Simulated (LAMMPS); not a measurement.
Segregation of Al to boundaries in Ni (fcc) at 0 K.

Level of theory: classical force field (static), pair style eam/alloy, file NiAlH_jea.eam.alloy, run in LAMMPS.

```json
[
 {"boundary": "Σ11 symmetric tilt [1-10] (332)", "strongest binding": "-0.18 eV", "binding sites": "27 %", "boundary energy": "0.920 J/m²"},
 {"boundary": "Σ17 symmetric tilt [001] (410)", "strongest binding": "-0.16 eV", "binding sites": "7 %", "boundary energy": "1.16 J/m²"},
 {"boundary": "Σ17 symmetric tilt [1-10] (223)", "strongest binding": "-0.14 eV", "binding sites": "53 %", "boundary energy": "[?]"},
 {"boundary": "Σ21 symmetric tilt [111] (4-51)", "strongest binding": "-0.19 eV", "binding sites": "27 %", "boundary energy": "0.991 J/m²"},
 {"boundary": "Σ37 symmetric tilt [001] (610)", "strongest binding": "-0.17 eV", "binding sites": "20 %", "boundary energy": "1.10 J/m²"},
 {"boundary": "Σ39 symmetric tilt [111] (5-72)", "strongest binding": "-0.14 eV", "binding sites": "27 %", "boundary energy": "[?]"},
 {"boundary": "Σ51 symmetric tilt [1-10] (772)", "strongest binding": "-0.24 eV", "binding sites": "40 %", "boundary energy": "1.08 J/m²"},
 {"boundary": "Σ65 symmetric tilt [001] (810)", "strongest binding": "-0.16 eV", "binding sites": "23 %", "boundary energy": "[?]"},
 {"boundary": "Σ7 symmetric tilt [11-2] (4-21)", "strongest binding": "-0.06 eV", "binding sites": "13 %", "boundary energy": "[?]"}
]
```

What belongs in the gaps?


- Σ65 symmetric tilt [001] (810), boundary energy: 1.02 J/m²
- Σ7 symmetric tilt [11-2] (4-21), boundary energy: 0.794 J/m²
- Σ39 symmetric tilt [111] (5-72), boundary energy: 1.12 J/m²
- Σ17 symmetric tilt [1-10] (223), boundary energy: 0.870 J/m²
